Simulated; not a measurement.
## Short convergence ladders for ZrCu5 (F-43m, 6 atoms in the cell)

```yaml
crystal:
  lattice:
    - [0.00000, 3.42178, 3.42178]
    - [3.42178, 0.00000, 3.42178]
    - [3.42178, 3.42178, 0.00000]
  atoms:
    - { symbol: Zr, position: [0.00000, 0.00000, 0.00000] }
    - { symbol: Cu, position: [0.75000, 0.75000, 0.75000] }
    - { symbol: Cu, position: [0.37589, 0.87233, 0.37589] }
    - { symbol: Cu, position: [0.37589, 0.37589, 0.37589] }
    - { symbol: Cu, position: [0.87233, 0.37589, 0.37589] }
    - { symbol: Cu, position: [0.37589, 0.37589, 0.87233] }
```

Base method: LDA (PW92), default PAW files made with PBE (plane waves).

Base settings: basis.ecutwfc = 420 eV; kpoints.mp_grid.grid = 8 8 8; hamiltonian.xc = lda; hamiltonian.pseudopotentials = {kind: paw} (the program's default PAW files); scf.occupations.method = fermi_dirac; scf.occupations.width = 0.1 eV.

Core times come from one kind of shared machine, to one figure; runs under 30 s give none.

**Zone-centre phonons against the cutoff**

In this ladder: phonons.method = dfpt.

The mesh stays at the base's, so the ladder's end is converged at best in this setting alone.

Frequencies are those of the unrelaxed cell, without the LO-TO term of polar crystals.

Only quantities that move along the ladder and can be compared are tabulated.

```csv
basis.ecutwfc,highest zone-centre frequency (cm⁻¹),lowest optical frequency (cm⁻¹),core time / last (rough)
210 eV,387.1,-92.4,0.3
250 eV,298.7,120.5,0.3
355 eV,335.8,97.6,0.4
420 eV,335.1,99.0,1
```

Coarsest basis.ecutwfc that holds the lowest optical frequency within 10 cm⁻¹ of the last step, with all finer ones: 355 eV, at about 0.4 of the last step's time; the step before is off by 22 cm⁻¹.

Coarsest basis.ecutwfc that holds the highest zone-centre frequency within 10 cm⁻¹ of the last step, with all finer ones: 355 eV, at about 0.4 of the last step's time; the step before is off by 36 cm⁻¹.

**The force threshold of a relaxation**

On ZrCu5 (R3m, 6 atoms in the cell): one atom moved by 0.15 angstrom.

In this ladder: relax = atoms.

The mesh stays at the base's, so the ladder's end is converged at best in this setting alone.

Only quantities that move along the ladder and can be compared are tabulated.

```csv
relax.f_tol,free energy less the last step's (meV/atom),largest force left (eV/Å),relaxation steps,core time / last (rough)
0.2 eV/Å,0.24,0.1275,2,0.5
0.1 eV/Å,0.24,0.1275,3,0.6
0.05 eV/Å,0.00,0.0099,3,0.6
0.03 eV/Å,0.00,0.0188,3,0.6
0.02 eV/Å,0.00,0.0190,3,0.6
0.005 eV/Å,0.00,0.0003,4,0.8
0.001 eV/Å,0.00,0.0003,5,1
```

Coarsest relax.f_tol that holds the free energy within 0.2 meV/atom of the last step, with all finer ones: 0.05 eV/Å; the step before is off by 0.24 meV/atom.

Coarsest relax.f_tol that holds the largest force left within 0.005 eV/Å of the last step, with all finer ones: 0.005 eV/Å; the step before is off by 0.019 eV/Å.

Two neighbours can agree and both be off: 0.2 eV/Å and 0.1 eV/Å differ by 0.00 meV/atom in the free energy, yet lie about 0.24 meV/atom from the last step. Both leave the same largest force, 0.1275 eV/Å, which is above the threshold asked for in the 0.1 eV/Å run, so that row doesn't show forces brought below 0.1 eV/Å.

On the base run: the starting cell comes from a database of computed structures (which also holds hypothetical and non-ambient phases and stackings), without a prior relaxation at this level. Its lattice was rescaled by up to half a per cent. Spin polarisation is off. In the base run, with a pressure of about -9 GPa the cell is away from its equilibrium volume at this level.

Keys are those of the program.
